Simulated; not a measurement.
Reference: ZnS (F-43m), PBE with spin-orbit coupling, rigid bands (plane waves, PAW); axes and stresses refer to this cell.

```
CELL_PARAMETERS angstrom
      0.00000     2.67826     2.67826
      2.67826     0.00000     2.67826
      2.67826     2.67826     0.00000
ATOMIC_POSITIONS crystal
  Zn 0.00000 0.00000 0.00000
  S  0.25000 0.25000 0.25000
```

- Seebeck coefficient, n-type 1e19 cm⁻³ = -109 μV/K
- electron conductivity mass = 0.189 mₑ
- Seebeck coefficient, p-type 1e19 cm⁻³ = 385 μV/K

**Question.** After one change the values are Seebeck coefficient, n-type 1e19 cm⁻³ -108 μV/K; electron conductivity mass 0.187 mₑ; Seebeck coefficient, p-type 1e19 cm⁻³ 230 μV/K. Name the change that produced these shifts.
A. hydrostatic pressure of 4 GPa (compression positive)
B. biaxial stress in (111) of 1 GPa (compression positive)
C. biaxial stress in (001) of 2 GPa (compression positive)
D. uniaxial stress along [001] of 5 GPa (compression positive)

**Answer.** D, uniaxial stress along [001] of 5 GPa (compression positive)

Masses are for dilute carriers at 300 K, harmonic means over directions unless an axis is named. Seebeck coefficients are for the stated density at 300 K, with one relaxation time for all states and whether or not that doping can be reached. Stresses and pressures are the targets of the relaxation.  The structure type is held under load, also where the real crystal would transform.
